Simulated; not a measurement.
# A computed series for HfO2: alloy series

Start from HfO2 in the fluorite structure (space group Fm-3m, No. 225; a = 5.058 Å).

The other end (x = 1) is ZrO2 in the fluorite structure (space group Fm-3m, No. 225): 10.98 Å³/atom, gap 3.89 eV; this end may not be an ambient phase.

Zr replaces a fraction x of Hf; each row is one arrangement (x, atoms in the cell, starting space group or random), fully relaxed.

The values are results of Kohn–Sham DFT with the r2SCAN functional, run with PAW and 500 eV plane waves, no SOC, not measurements.

Notes on the quantities. bowing parameter b of this ordering: Eg = [1−x] Eg[0] + x Eg[1] − b x [1−x]; gap character: in this cell's own zone, which can be folded.

```tsv
variant	bowing parameter b of this ordering	shortest interatomic distance	gap character
base	–	2.190 Å	–
x(Zr) = 0.25, 12 atoms, C2/m	0.5 eV	2.185 Å	indirect, L₂ → Γ
x(Zr) = 0.333, 9 atoms, P-3m1	0.5 eV	2.185 Å	indirect, M → Γ
x(Zr) = 0.333, 9 atoms, Immm	0.5 eV	2.189 Å	direct at X
x(Zr) = 0.5, 12 atoms, I4_1/amd	0.3 eV	2.192 Å	direct at Γ
x(Zr) = 0.75, 12 atoms, P4/mmm	0.7 eV	2.194 Å	indirect, M → Γ
x(Zr) = 0.75, 12 atoms, Pmmm	0.6 eV	2.191 Å	indirect, X → Γ
x(Zr) = 0.75, 12 atoms, I4/mmm	0.4 eV	2.193 Å	indirect, M → Γ
```

These are small ordered cells, not random alloys; other orderings at the same x differ. Spin-orbit coupling, missing from the scalar runs, can matter with Hf. Stability against distortions was not tested. This is not the structure that HfO2 has at room temperature and ambient pressure. This is not the structure that ZrO2 has at room temperature and ambient pressure. k-point labels follow each cell's own Brillouin zone.
